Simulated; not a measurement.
Start of a relaxation of (GaN)2/(ZnO)4 wurtzite (0001) superlattice on ZnO:

```xyz
12
Lattice="3.2795 0.0000 0.0000 -1.6397 2.8401 0.0000 0.0000 0.0000 15.7322" Properties=species:S:1:pos:R:3 pbc="T T T"
Ga     0.0000     1.8934     0.0000
N      0.0000     1.8934     1.9344
Ga     1.6397     0.9467     2.5723
N      1.6397     0.9467     4.5066
Zn     0.0000     1.8934     5.1538
O      0.0000     1.8934     7.1443
Zn     1.6397     0.9467     7.8007
O      1.6397     0.9467     9.7912
Zn     0.0000     1.8934    10.4476
O      0.0000     1.8934    12.4381
Zn     1.6397     0.9467    13.0946
O      1.6397     0.9467    15.0850
```

Computed with PBE (plane waves to 420 eV, PAW). No spin–orbit coupling. Its k-point mesh 9×9×2, Fermi–Dirac width 0.01 eV.

Held fixed: cell quantities a, b, angles; free forces relaxed under 0.02 eV/Å.

**Question.** What does it relax into, and how much energy is released?

**Answer.** The energy falls by 0.323 eV, and the end has space group P3m1, which the start had and the run cannot lower.

```xyz
12
Lattice="3.2795 0.0000 0.0000 -1.6397 2.8401 0.0000 0.0000 0.0000 15.8541" Properties=species:S:1:pos:R:3 pbc="T T T"
Ga     0.0000     1.8934     0.0606
N      0.0000     1.8934     1.9438
Ga     1.6397     0.9467     2.7137
N      1.6397     0.9467     4.5935
Zn     0.0000     1.8934     5.1804
O      0.0000     1.8934     7.3021
Zn     1.6397     0.9467     7.7975
O      1.6397     0.9467     9.9180
Zn     0.0000     1.8934    10.4067
O      0.0000     1.8934    12.5408
Zn     1.6397     0.9467    13.0074
O      1.6397     0.9467    15.2010
```
